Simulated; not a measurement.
Migration barriers: Cu vacancy in Al2Cu (I4/mcm), neutral cell

Consider Cu vacancy in Al2Cu (I4/mcm), neutral cell. Level of theory: PBE, PAW (plane waves to 420 eV).

48-site cell (2×1×2 conventional cells, only 6.06 Å along its shortest side) at the relaxed PBE lattice, a 2×3×2 k-point mesh shifted by half a step, smearing 0.10 eV, spin-restricted, no finite-size correction. Static, classical nuclei. Forms of the defect that were not tried may lie lower.

Barriers: single points on a 3×5×3 k-point mesh shifted by half a step at the bands' geometries.

| Route | Start site over the lowest site run (eV) | Hop (Å) | Forward barrier (eV) | Backward barrier (eV) | Neighbours at the start | Neighbours at the saddle | Saddle order | Forward, on the band's own sampling (eV) |
|---|---|---|---|---|---|---|---|---|
| one Al neighbour of the other sublattice jumps into the vacancy and becomes an antisite | 0.00 | 2.23 | 0.79 | 0.07 | Al at 2.75, Al at 2.83, Al at 2.88, Al at 3.08, 2 Al at 3.12, Al at 3.13, Al at 3.14, Al at 3.16, Al at 3.26; Cu at 2.52, Cu at 2.59, Cu at 2.62 Å | Al at 2.61, Al at 2.63, Al at 2.70, Al at 2.75; Cu at 2.39, Cu at 2.65 Å | not checked | 0.81 |
| one Al neighbour of the other sublattice jumps into the vacancy and becomes an antisite | 0.00 | 2.27 | 0.82 | 0.08 | Al at 2.77, Al at 2.81, Al at 2.90, Al at 3.04, Al at 3.09, Al at 3.12, 3 Al at 3.16, Al at 3.21; Cu at 2.51, Cu at 2.60, Cu at 2.63 Å | Al at 2.60, Al at 2.62, Al at 2.70, Al at 2.71, Al at 3.09; Cu at 2.38, Cu at 2.63 Å | not checked | 0.85 |

Paths come from nudged elastic bands with a climbing image. Both rows are the same hop in the bulk crystal, where the eight nearest Al neighbours of a Cu site are equivalent by symmetry. The shape of the 2×1×2 cell splits them into two sets of four, so the difference between the rows is a finite-size effect.  

The whole set of runs took about 4 core-hours (a rough figure).
